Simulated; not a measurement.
**BN under load (space group I-4m2): band-edge transport data**

```
BN
1.0
    0.00000     1.86460     1.77395
    1.86460     0.00000     1.77395
    1.86460     1.86460     0.00000
B N
1 1
Direct
  0.00000   0.00000   0.00000
  0.25000   0.25000   0.25000
```

The numbers are results of PBE, rigid bands (plane waves, PAW, scalar-relativistic), not measurements. Condition of this run: biaxial stress in (001) of -27 GPa (compression positive) (the target of the relaxation). How the cell was made: cell and atoms relaxed with PBEsol, then loaded as said.

```
Item                                                                                                                                                               Value
---------------------------------------------------------------------------------------------------------------------------------------  -------------------------------
band gap                                                                                                                                                         3.61 eV
electron conductivity mass (300 K, dilute)                                                                                               0.32 (x), 0.32 (y), 0.87 (z) mₑ
hole conductivity mass (300 K, dilute)                                                                                                   0.59 (x), 0.59 (y), 0.64 (z) mₑ
effective density of states N_c (300 K)                                                                                                                      7.3e18 cm⁻³
effective density of states N_v (300 K)                                                                                                                      1.1e19 cm⁻³
density-of-states mass, electrons                                                                                                                                0.44 mₑ
density-of-states mass, holes                                                                                                                                    0.57 mₑ
Seebeck coefficient, n-type 1e19 cm⁻³, 300 K                                                                                                                   -197 μV/K
best n-type power factor at 300 K for τ = 10 fs (best axis; densities from 1e16 to 1e21 cm⁻³ tried, whether or not they can be reached)      3.8 μW/(cm·K²) at 3e19 cm⁻³
Seebeck coefficient, p-type 1e19 cm⁻³, 300 K                                                                                                                    231 μV/K
```

Rigid bands; masses and Seebeck coefficients take one relaxation time τ for all states and one kind of carrier; polarons and phonon drag are left out. Spin-orbit coupling is left out. Geometry: cell and atoms relaxed with PBEsol.
